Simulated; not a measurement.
Results of PBE (PAW) for MgB4 (Pnma, No. 62).

Run with plane-wave cutoff 520 eV, scalar-relativistic PAW data made under PBE.

Computed at the level's own relaxed cell.

Q: Estimate the volume per atom that the calculation returns.

A: 
- volume per atom = 8.95 Å³/atom

Note: the bulk modulus comes from volumes at which shape and atoms were relaxed.

Computed values are for the static lattice.

Computing time: around 40 core-minutes (rough).
